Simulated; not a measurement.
Structure of amorphous Si13O30H2 on silicon (001) (periodic cell): The first 32 atoms are the crystal; the cell repeats, so the film has two interfaces. The lateral cell is the crystal's; the film's thickness and make-up were set by hand, and it can trade atoms with the crystal's faces.

The film was packed at random, melted and quenched on the CHGNet potential while the crystal's atoms were held, annealed with the faces free, and all was then relaxed with DFT. O atoms were pushed apart under 1.9 Å during the dynamics, to hinder bonds among them. The hot cell started wider than the set density and was brought back towards it in steps. It is the lowest in DFT energy of 4 quenches. It is a model cell: composition and starting density were chosen by hand. No dispersion term was used.

Method: PBE, scalar-relativistic without spin-orbit coupling (plane waves to 420 eV, PAW). Sampling: the zone centre alone; Fermi-Dirac width 0.05 eV; no spin polarisation. On the 2D mesh stress components reach 3.9 GPa and force components 0.09 eV/Å. The crystal spans z = 0.2 to 10.8 Å (c = 22.0 Å).

The quench (nominally 610 K/ps over its main leg) was far faster than any real one, so the model tends to hold more defects than a real film. A cell of this size samples the disorder only roughly.

log10 of the states by slice (weights in the atoms' Voronoi cells, binned by the atoms' height, so slices without atoms are blank; states per eV and 1 Å slice, plus 0.01; Gaussian width 0.15 eV), x = z in Å, y = E - EF in eV:

```
|8886896888755456857677|
|8886997898754456768787|
|8987986898754345657677|
|8987986898753234546577|
|9986997888654456746577|
|8886886888655567856577|
|8875886787643345645567|
|8886885777532222325467|
|7886885766421112613356|
|7875774554321335912445|
|5643553566742334801323|
|4443564678863311300013|
|6664775788863310000024|
|5653665776541100000014|
|6764886896431000000025|
|7975896897642100001235|
|8997996987642100013355|
|7897996887652200013355|
|8986776886541200013246|
|7976786886541100014346|
|7875886787652200035457|
|7996996898773301135467|
|7887996887663201225466|
|6765775765442213713445|
|7887996876774535935567|
|6887996887896724834457|
|6775775776987733335467|
```
Scale: ten equal steps from -1.994 (start of '0') to 0.6726 (end of '9'), in the order '0123456789'; x runs from 0.500 to 21.5, y from -4.00 (bottom) to 2.50 (top).

The cell's highest filled and lowest empty level lie 0.3 eV apart, inside the crystal's spacing of 0.7 eV, so interface or film states lie in it; no band offsets are read from this model.
